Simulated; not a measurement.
## CaSnF6 (space group R-3, No. 148; a cell from a computed database, its experimental status unchecked)

```
CELL_PARAMETERS angstrom
      3.00365     1.73416     4.92492
     -3.00365     1.73416     4.92492
      0.00000    -3.46831     4.92492
ATOMIC_POSITIONS crystal
  Ca 0.00000 0.00000 0.00000
  Sn 0.50000 0.50000 0.50000
  F  0.70823 0.26628 0.75935
  F  0.29177 0.73372 0.24065
  F  0.26628 0.75935 0.70823
  F  0.73372 0.24065 0.29177
  F  0.75935 0.70823 0.26628
  F  0.24065 0.29177 0.73372
```

The values are results of PBE, no SOC, not measurements. k-mesh 7×7×7 (Γ-centred); smearing 0.05 eV (Fermi–Dirac).

| Item | Value |
|---|---|
| Volume per atom | 19.24 Å³ |
| Density | 2.94 g/cm³ |
| Band gap | 5.45 eV, direct at Γ |
| Electron mass | 0.78 mₑ |
| Lowest conduction-band minima above the VBM | Γ 5.45 eV; F (1/2, 0, 1/2) 6.02 eV |
| Total energy | -1587.395 eV/atom (σ→0; compares only within this code and set-up) |

Effective masses come from finite differences of ±0.01 Å⁻¹. No phonon test of stability was made.
